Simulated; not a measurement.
Perfect supercell of zinc-blende BP. Method: PBE, PAW (plane waves to 420 eV). The band table is for the one k-point of the half-shifted mesh, not the zone centre, so its step from band 128 to 129 is wider than the band gap: at the supercell's zone centre these bands lie at 9.17 and 10.52 eV.

Input file:

Input:
```yaml
crystal:
  lattice:
    - [4.54840408, 0.0, 0.0]
    - [0.0, 0.0, -4.54840408]
    - [0.0, 4.54840408, 0.0]
  atoms:
    - { symbol: B, position: [0.0, 0.0, 0.0] }
    - { symbol: B, position: [0.0, 0.5, 0.5] }
    - { symbol: B, position: [0.5, 0.0, 0.5] }
    - { symbol: B, position: [0.5, 0.5, 0.0] }
    - { symbol: P, position: [0.25, 0.25, 0.75] }
    - { symbol: P, position: [0.25, 0.75, 0.25] }
    - { symbol: P, position: [0.75, 0.25, 0.25] }
    - { symbol: P, position: [0.75, 0.75, 0.75] }
  supercell: [2, 2, 2]
basis:
  ecutwfc: 420
  ecutrho_ratio: 4
  xc_grid: 2
kpoints:
  mp_grid: { grid: [2, 2, 2], shift: [0.5, 0.5, 0.5] }
hamiltonian:
  xc: pbe
  dispersion: none
  pseudopotentials: { kind: paw }
scf:
  n_extra_bands: 10
  occupations: { method: fermi_dirac, width: 0.01 }
checkpoint:
  read: host.run
  write: host.mesh.run
  write_every: 1000
  write_wavefunctions: false
output:
  forces: true
  eigenvalues: true
  eigenstates:
    kpoints:
      - [0.0, 0.0, 0.0]
    e_range: [-2.2, 2.2]
    localisation: true
```

Program output, shortened and rounded:

```
WARN dft: RAYON_NUM_THREADS=4 ignored (pool sized by the plan → 4); use --threads N
Pseudopotentials: kind: paw
Pseudopotential: B, paw, valence charge 3
Pseudopotential: P, paw, valence charge 5
Functional definition: PBE
Crystal: 64 atoms, lattice volume = 752.778 Å³
Basis set: ecut = 420 eV, 14771 PW (Γ), exchange–correlation on 128×128×128 points (8 copies of the dense FFT grid, shifted against one another)
Bands: 138, of which v1, the nominal top of the filled ones, is band 128 counted from 1 (127 counted from 0)
Symmetry: 768 space group operations
Space group: F-43m (ITA 216), of the structure as read, at distance tolerance 9.1e-5 Å
k-points: 1 of 8 (time reversal used)
Initial density: read from a saved state, or passed on in memory by an earlier SCF of this step, an earlier step, the calling program or the single point that …
Stability of the state it starts from, as read at its close in the unpolarized treatment …
Initial wavefunctions: pseudopotential atomic-orbital guess
Eigensolver: davidson
Functional: x = pbe(κ = 0.804, μ = 0.219515), c = pbe(β = 0.066725)
iter 1 solved again at ethr=2.18e-8 eV; its pass at ethr=3.10e-3 eV (dr2=5.59e-5 eV) is discarded
SCF iter   1: F=—  HF=-29198.290107 eV  |F-HF|=—  |Δ(HF+E_count)|=         —  Δρ=3.33e-7  dr2=5.29e-10  ethr=2.18e-8  ⟨swp⟩=4.0  Hψ=1357  notcnv=0
all-band conjugate gradients solve this SCF's bands
preconditioner: auto → Resta (q_TF=auto, 2.279 Å⁻¹)
SCF iter   2: F=-29198.290107 eV  HF=-29198.290107 eV  |F-HF|=3.13e-10  |Δ(HF+E_count)|=   3.07e-8  Δρ=1.99e-7  dr2=2.97e-10  ethr=1.00e-12  ⟨swp⟩=10.0  Hψ=636  notcnv=0
SCF 1 converged in 2 iterations: F = -29198.290107 eV  dr2 = 2.97e-10
NSCF: frozen V_eff on 1 k-points
SCF converged after 2 iterations
Free energy (F): -29198.290107 eV
Harris-Foulkes:  -29198.290107 eV  (|F-HF|=3.13e-10)
Internal energy: -29198.290107 eV  (E = F + TS)
E sigma→0 (E₀):  -29198.290107 eV
Fermi energy:    9.810084 eV
--- Per-component energies (eV) ---
  E_band       = 692.724048
  E_kinetic    = 3883.540256
  E_local      = -2188.736404  (includes V_loc(G=0)·N_el)
  E_nonlocal   = 1439.322945
  E_hartree    = 548.493272
  E_xc         = -3031.826050
  E_vxc        = -3212.231179  (∫ρ·V_xc dr)
  E_paw        = -20734.252752  (= ΣΔE_a)
  E_vpaw       = -326.157834  (= ΣTr[D̂ρ^β])
  E_aug_tail   = 0.000012  (compensation charges beyond the density's cutoff)
  E_ewald      = -9114.831387
  E_smearing   = -0.000000  (= −TS)
  E_closure    = 0.000000  (closes the sum)
  Σ components = -29198.290107   (vs F -29198.290107, Δ=0.00e0)
  [band-id]    e_kinetic+e_local+e_nonlocal+2·e_hartree+e_vxc+e_vpaw+e_augmentation_tail = 692.724341   (vs E_band 692.724048, Δ=2.93e-4)
--- Forces (eV/Å), atoms counted from 1 ---
  atom   1  B      0.00000000    -0.00000000    -0.00000000
  atom   2  B      0.00000000     0.00000000     0.00000000
  atom   3  B      0.00000000    -0.00000000     0.00000000
  atom   4  B      0.00000000    -0.00000000     0.00000000
  atom   5  P     -0.00000000    -0.00000000    -0.00000000
  atom   6  P     -0.00000000     0.00000000    -0.00000000
  atom   7  P     -0.00000000     0.00000000    -0.00000000
  atom   8  P      0.00000000     0.00000000     0.00000000
  atom   9  B      0.00000000    -0.00000000    -0.00000000
  atom  10  B      0.00000000    -0.00000000     0.00000000
  atom  11  B     -0.00000000    -0.00000000     0.00000000
  atom  12  B      0.00000000    -0.00000000     0.00000000
  atom  13  P     -0.00000000     0.00000000    -0.00000000
  atom  14  P      0.00000000     0.00000000    -0.00000000
  atom  15  P     -0.00000000    -0.00000000    -0.00000000
  atom  16  P     -0.00000000    -0.00000000     0.00000000
  atom  17  B      0.00000000     0.00000000     0.00000000
  atom  18  B      0.00000000    -0.00000000    -0.00000000
  atom  19  B      0.00000000    -0.00000000     0.00000000
  atom  20  B      0.00000000    -0.00000000     0.00000000
  atom  21  P     -0.00000000     0.00000000    -0.00000000
  atom  22  P     -0.00000000     0.00000000     0.00000000
  atom  23  P     -0.00000000    -0.00000000     0.00000000
  atom  24  P      0.00000000    -0.00000000    -0.00000000
  atom  25  B      0.00000000     0.00000000     0.00000000
  atom  26  B      0.00000000    -0.00000000     0.00000000
  atom  27  B      0.00000000    -0.00000000     0.00000000
  atom  28  B      0.00000000    -0.00000000     0.00000000
  atom  29  P     -0.00000000     0.00000000    -0.00000000
  atom  30  P     -0.00000000     0.00000000     0.00000000
  atom  31  P     -0.00000000    -0.00000000     0.00000000
  atom  32  P     -0.00000000     0.00000000     0.00000000
  atom  33  B      0.00000000    -0.00000000    -0.00000000
  atom  34  B      0.00000000     0.00000000    -0.00000000
  atom  35  B      0.00000000    -0.00000000    -0.00000000
  atom  36  B      0.00000000    -0.00000000    -0.00000000
  atom  37  P      0.00000000     0.00000000    -0.00000000
  atom  38  P     -0.00000000     0.00000000    -0.00000000
  atom  39  P     -0.00000000     0.00000000    -0.00000000
  atom  40  P      0.00000000     0.00000000    -0.00000000
  atom  41  B      0.00000000    -0.00000000    -0.00000000
  atom  42  B      0.00000000    -0.00000000    -0.00000000
  atom  43  B      0.00000000    -0.00000000    -0.00000000
  atom  44  B      0.00000000    -0.00000000    -0.00000000
  atom  45  P     -0.00000000    -0.00000000    -0.00000000
  atom  46  P     -0.00000000     0.00000000    -0.00000000
  atom  47  P     -0.00000000     0.00000000    -0.00000000
  atom  48  P     -0.00000000    -0.00000000    -0.00000000
  atom  49  B      0.00000000    -0.00000000     0.00000000
  atom  50  B      0.00000000    -0.00000000    -0.00000000
  atom  51  B      0.00000000    -0.00000000    -0.00000000
  atom  52  B      0.00000000    -0.00000000    -0.00000000
  atom  53  P     -0.00000000     0.00000000    -0.00000000
  atom  54  P     -0.00000000     0.00000000    -0.00000000
  atom  55  P      0.00000000     0.00000000    -0.00000000
  atom  56  P      0.00000000     0.00000000    -0.00000000
  atom  57  B      0.00000000    -0.00000000     0.00000000
  atom  58  B      0.00000000     0.00000000    -0.00000000
  atom  59  B      0.00000000    -0.00000000    -0.00000000
  atom  60  B      0.00000000     0.00000000    -0.00000000
  atom  61  P     -0.00000000     0.00000000    -0.00000000
  atom  62  P     -0.00000000     0.00000000    -0.00000000
  atom  63  P      0.00000000     0.00000000    -0.00000000
  atom  64  P     -0.00000000     0.00000000    -0.00000000
  max |Σ_I F_I| component: 2.05e-15 eV/Å
--- Band table (eV) ---
  k-point 0: bands = [bands 117 to 138 of 138] ["7.2708", "7.3257", "7.5856", "7.5856", "7.6550", "7.6550", "7.6550", "8.0354", "8.0354", "8.0354", "8.7462", "8.7462", "10.8781", "10.8781", "10.8781", "11.3503", "11.3503", "11.3503", "12.1920", "12.1920", "12.1920", "12.2363"]
```
